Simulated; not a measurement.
```yaml
crystal:
  lattice:
    - [0.00000, 5.95395, 5.95395]
    - [5.96013, -0.00618, 5.96013]
    - [5.95395, 5.95395, 0.00000]
  atoms:
    - { symbol: Ga, position: [0.00687, 0.97608, 0.00852] }
    - { symbol: Ga, position: [0.99962, 0.00115, 0.49962] }
    - { symbol: Ga, position: [0.98581, 0.51610, 0.01227] }
    - { symbol: Ga, position: [0.98581, 0.51610, 0.48581] }
    - { symbol: Ga, position: [0.50852, 0.97608, 0.00852] }
    - { symbol: Ga, position: [0.50852, 0.97608, 0.50687] }
    - { symbol: Ga, position: [0.49423, 0.51731, 0.99423] }
    - { symbol: Ga, position: [0.51227, 0.51610, 0.48581] }
    - { symbol: Sb, position: [0.12543, 0.12645, 0.12269] }
    - { symbol: Sb, position: [0.12543, 0.12645, 0.62543] }
    - { symbol: P, position: [0.12303, 0.62534, 0.12581] }
    - { symbol: Sb, position: [0.12470, 0.62589, 0.62470] }
    - { symbol: Sb, position: [0.62544, 0.12369, 0.12544] }
    - { symbol: Sb, position: [0.62269, 0.12645, 0.62543] }
    - { symbol: P, position: [0.62581, 0.62534, 0.12581] }
    - { symbol: P, position: [0.62581, 0.62534, 0.62303] }
```

The mixing enthalpy is taken against the end members in the zinc blende type, relaxed in the same cell and mesh.

All values below come from PBE (plane waves to 420 eV, PAW). No spin–orbit coupling; with elements this heavy it can move edges by tenths of an eV. Its k-point mesh 4×4×4, Fermi–Dirac width 0.01 eV.

### Question
Give the composition and order of this alloy cell, and its volume, bond lengths, mixing enthalpy and gap.

### Answer
A 16-atom cell of Ga(Sb,P) started in the zinc blende structure, site fractions Sb 0.625, P 0.375, short-range order -0.07 among the nearest mixed sites (0 is random, a negative value favours unlike neighbours), space group R3m at the end, an ordered arrangement that its symmetry holds.
- volume per atom = 26.42 Å³
- Ga–Sb bonds (within 1.22 times the sum of covalent radii) = 2.643 Å on average, from 2.584 to 2.710 (20)
- Ga–P bonds (within 1.22 times the sum of covalent radii) = 2.482 Å on average, from 2.415 to 2.555 (12)
- mixing enthalpy per site of the mixed sublattice = 149 meV
- departure of the mean lattice parameter from Vegard's line = under 0.15 %, inside the noise of the relaxations
- PBE gap over the mesh and listed points off it = closed or nearly so
